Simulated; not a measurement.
The program is run on HfPbO₃ (Pnma, 20 atoms in the cell), and the run fails. The aim is a self-consistent single point with DFT, PBEsol, plane waves, default PAW files made with PBE.

Cell that was meant: a = 5.7352 Å, b = 8.1144 Å, c = 5.7391 Å, α = 90.00°, β = 90.00°, γ = 90.00°.

Part of the input:

Input:
```yaml
    - { symbol: O, position_ang: [4.127436, 4.312543, 4.478342] }
    - { symbol: O, position_ang: [1.259847, 4.312543, 4.130322] }
    - { symbol: O, position_ang: [4.475332, 3.801824, 1.608787] }
    - { symbol: O, position_ang: [1.607743, 3.801824, 1.260767] }
basis:
  ecutwfc: 420.0
kpoints:
```

Output (repeated stretches shortened):

```
Error: atoms 16 (O) and 20 (O) coincide: fractional positions [0.2803300472400251, 0.4685299543390137, 0.2196799189560609] and [0.2803300472400251, 0.4685299543390137, 0.2196799189560609] are 0.00e0 Å apart, within the symmetry tolerance 1e-5 (fractional) on every axis — remove the duplicate or separate the sites (indices count the expanded atom list at the failing check: the typed cell's during the `space_group:` round-trip, otherwise the final one with `supercell:` and `defects:` applied)
```

Problem. From the messages shown, name the fault and mend the input.

Solution. The fault is one atom entered twice; here the program stops on it instead of giving results. To fix it, remove the duplicate atom. The program stopped before any SCF iteration.

The sound input it was made from differs as follows (other fixes are possible):
```diff
-    - { symbol: O, position_ang: [1.607743, 3.801824, 1.260767] }
```

With that input, the run converged in 8 iterations: free energy E − TS (on the zero of these files) -116162.4589 eV; top of the valence band (on the code's own zero) 12.68 eV; gap on the k-point mesh 2.68 eV; pressure 5.84 GPa; largest force (vector length) 0.151 eV/Å (DFT, PBEsol, plane waves, default PAW files made with PBE).

On the sound input: the starting cell comes from a database of computed structures (which also holds hypothetical and non-ambient phases and stackings), without a prior relaxation at this level. Its lattice was rescaled by a random factor within 2.5 % of one. Spin-orbit coupling is off. With a pressure of about 6 GPa the cell is away from its equilibrium volume at this level. The program's pressure includes its estimate of the finite-basis (Pulay) stress. Without the estimate this run gives 5.23 GPa.
